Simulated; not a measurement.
Start of a relaxation of rock-salt BaO (1 1 1) on zinc-blende GaP (1 1 1) (film strained to the substrate, started from cuts of the bulks and a machine-learned relaxation; slabs Ga5P5 and Ba4O4, both stoichiometric), prepared with a machine-learned potential:

```yaml
crystal:
  lattice:
    - [3.89423, 0.00000, -0.02167]
    - [-1.94711, 3.37250, -0.02286]
    - [-0.81072, -1.41384, 29.19616]
  atoms:
    - { symbol: Ga, position: [0.10236, 0.00579, 0.05010] }
    - { symbol: Ga, position: [0.44673, 0.67811, 0.15783] }
    - { symbol: Ga, position: [0.82320, 0.38471, 0.26563] }
    - { symbol: Ga, position: [0.22465, 0.12382, 0.37430] }
    - { symbol: Ga, position: [0.63776, 0.87608, 0.48426] }
    - { symbol: P, position: [0.44403, 0.68152, 0.07399] }
    - { symbol: P, position: [0.79258, 0.35772, 0.18346] }
    - { symbol: P, position: [0.17050, 0.06574, 0.29262] }
    - { symbol: P, position: [0.57353, 0.80689, 0.40100] }
    - { symbol: P, position: [0.98812, 0.56126, 0.51053] }
    - { symbol: Ba, position: [0.40997, 0.33199, 0.61237] }
    - { symbol: Ba, position: [0.13650, 0.73098, 0.72488] }
    - { symbol: Ba, position: [0.86090, 0.12324, 0.83772] }
    - { symbol: Ba, position: [0.57587, 0.50426, 0.95269] }
    - { symbol: O, position: [0.05013, 0.64070, 0.56667] }
    - { symbol: O, position: [0.77735, 0.03652, 0.67472] }
    - { symbol: O, position: [0.50270, 0.43132, 0.78832] }
    - { symbol: O, position: [0.22500, 0.81940, 0.90177] }
```

Level of theory: PBE (plane waves to 420 eV, PAW). No spin–orbit coupling; the runs are not spin-polarised. Its k-point mesh 7×7×1, Fermi–Dirac width 0.05 eV.

Held fixed: cell quantities a, b, gamma; free forces relaxed under 0.04 eV/Å.

What does it relax into, and how much energy is released?

The energy falls by 0.618 eV, and the end has space group P1.

```yaml
crystal:
  lattice:
    - [3.89406, 0.00092, 0.04167]
    - [-1.94695, 3.37159, -0.08511]
    - [-0.33693, -1.67985, 29.04758]
  atoms:
    - { symbol: Ga, position: [0.16784, 0.93240, 0.04248] }
    - { symbol: Ga, position: [0.53908, 0.67375, 0.15489] }
    - { symbol: Ga, position: [0.90899, 0.41291, 0.26409] }
    - { symbol: Ga, position: [0.27904, 0.15208, 0.37356] }
    - { symbol: Ga, position: [0.65002, 0.89203, 0.48315] }
    - { symbol: P, position: [0.51165, 0.61963, 0.07349] }
    - { symbol: P, position: [0.88171, 0.35876, 0.18267] }
    - { symbol: P, position: [0.25181, 0.09816, 0.29222] }
    - { symbol: P, position: [0.62192, 0.83734, 0.40182] }
    - { symbol: P, position: [0.99301, 0.57764, 0.51173] }
    - { symbol: Ba, position: [0.36267, 0.31620, 0.62003] }
    - { symbol: Ba, position: [0.06651, 0.72444, 0.73249] }
    - { symbol: Ba, position: [0.77043, 0.13272, 0.84448] }
    - { symbol: Ba, position: [0.47301, 0.54078, 0.95558] }
    - { symbol: O, position: [0.01196, 0.61511, 0.56824] }
    - { symbol: O, position: [0.71350, 0.01728, 0.67172] }
    - { symbol: O, position: [0.41742, 0.42522, 0.78398] }
    - { symbol: O, position: [0.12131, 0.83358, 0.89625] }
```
